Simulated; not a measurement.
Step 2 of the relaxation of Ta vacancy in rock-salt TaN, charge 0: positions (Å) and forces (eV/Å). Level of theory: PBE, PAW (plane waves to 420 eV). 4×4×4 shifted k-points, no spin polarisation. The relaxation began from host sites. No random moves were made, so the site's symmetry is held.

```
63
Lattice="8.8344 0.0000 0.0000 0.0000 8.8344 0.0000 0.0000 0.0000 8.8344" Properties=species:S:1:pos:R:3:forces:R:3 pbc="T T T"
Ta     0.0000     2.1691     2.1691    0.0000   -0.3493   -0.3493
Ta     2.1691     0.0000     2.1691   -0.3493    0.0000   -0.3493
Ta     2.1691     2.1691     0.0000   -0.3493   -0.3493    0.0000
N      0.0000     0.0000     2.1859    0.0000    0.0000   -0.1892
N      0.0000     2.1859     0.0000    0.0000   -0.1892    0.0000
N      2.1859     0.0000     0.0000   -0.1892    0.0000    0.0000
N      2.2012     2.2012     2.2012    0.0618    0.0618    0.0618
Ta     0.0000     0.0000     4.4172    0.0000    0.0000    0.0000
Ta     0.0000     2.1691     6.6652    0.0000   -0.3493    0.3493
Ta     2.1691     0.0000     6.6652   -0.3493    0.0000    0.3493
Ta     2.2096     2.2096     4.4172    0.1031    0.1031    0.0000
N      0.0000     0.0000     6.6485    0.0000    0.0000    0.1892
N      0.0000     2.1997     4.4172    0.0000    0.1232    0.0000
N      2.1997     0.0000     4.4172    0.1232    0.0000    0.0000
N      2.2012     2.2012     6.6332    0.0618    0.0618   -0.0618
Ta     0.0000     4.4172     0.0000    0.0000    0.0000    0.0000
Ta     0.0000     6.6652     2.1691    0.0000    0.3493   -0.3493
Ta     2.2096     4.4172     2.2096    0.1031    0.0000    0.1031
Ta     2.1691     6.6652     0.0000   -0.3493    0.3493    0.0000
N      0.0000     4.4172     2.1997    0.0000    0.0000    0.1232
N      0.0000     6.6485     0.0000    0.0000    0.1892    0.0000
N      2.1997     4.4172     0.0000    0.1232    0.0000    0.0000
N      2.2012     6.6332     2.2012    0.0618   -0.0618    0.0618
Ta     0.0000     4.4172     4.4172    0.0000    0.0000    0.0000
Ta     0.0000     6.6652     6.6652    0.0000    0.3493    0.3493
Ta     2.2096     4.4172     6.6247    0.1031    0.0000   -0.1031
Ta     2.2096     6.6247     4.4172    0.1031   -0.1031    0.0000
N      0.0000     4.4172     6.6347    0.0000    0.0000   -0.1232
N      0.0000     6.6347     4.4172    0.0000   -0.1232    0.0000
N      2.2083     4.4172     4.4172    0.0214    0.0000    0.0000
N      2.2012     6.6332     6.6332    0.0618   -0.0618   -0.0618
Ta     4.4172     0.0000     0.0000    0.0000    0.0000    0.0000
Ta     4.4172     2.2096     2.2096    0.0000    0.1031    0.1031
Ta     6.6652     0.0000     2.1691    0.3493    0.0000   -0.3493
Ta     6.6652     2.1691     0.0000    0.3493   -0.3493    0.0000
N      4.4172     0.0000     2.1997    0.0000    0.0000    0.1232
N      4.4172     2.1997     0.0000    0.0000    0.1232    0.0000
N      6.6485     0.0000     0.0000    0.1892    0.0000    0.0000
N      6.6332     2.2012     2.2012   -0.0618    0.0618    0.0618
Ta     4.4172     0.0000     4.4172    0.0000    0.0000    0.0000
Ta     4.4172     2.2096     6.6247    0.0000    0.1031   -0.1031
Ta     6.6652     0.0000     6.6652    0.3493    0.0000    0.3493
Ta     6.6247     2.2096     4.4172   -0.1031    0.1031    0.0000
N      4.4172     0.0000     6.6347    0.0000    0.0000   -0.1232
N      4.4172     2.2083     4.4172    0.0000    0.0214    0.0000
N      6.6347     0.0000     4.4172   -0.1232    0.0000    0.0000
N      6.6332     2.2012     6.6332   -0.0618    0.0618   -0.0618
Ta     4.4172     4.4172     0.0000    0.0000    0.0000    0.0000
Ta     4.4172     6.6247     2.2096    0.0000   -0.1031    0.1031
Ta     6.6247     4.4172     2.2096   -0.1031    0.0000    0.1031
Ta     6.6652     6.6652     0.0000    0.3493    0.3493    0.0000
N      4.4172     4.4172     2.2083    0.0000    0.0000    0.0214
N      4.4172     6.6347     0.0000    0.0000   -0.1232    0.0000
N      6.6347     4.4172     0.0000   -0.1232    0.0000    0.0000
N      6.6332     6.6332     2.2012   -0.0618   -0.0618    0.0618
Ta     4.4172     4.4172     4.4172    0.0000    0.0000    0.0000
Ta     4.4172     6.6247     6.6247    0.0000   -0.1031   -0.1031
Ta     6.6247     4.4172     6.6247   -0.1031    0.0000   -0.1031
Ta     6.6247     6.6247     4.4172   -0.1031   -0.1031    0.0000
N      4.4172     4.4172     6.6261    0.0000    0.0000   -0.0214
N      4.4172     6.6261     4.4172    0.0000   -0.0214    0.0000
N      6.6261     4.4172     4.4172   -0.0214    0.0000    0.0000
N      6.6332     6.6332     6.6332   -0.0618   -0.0618   -0.0618
```

The cell's energy here lies 0.17 eV above the relaxed end, reached after 5 steps.
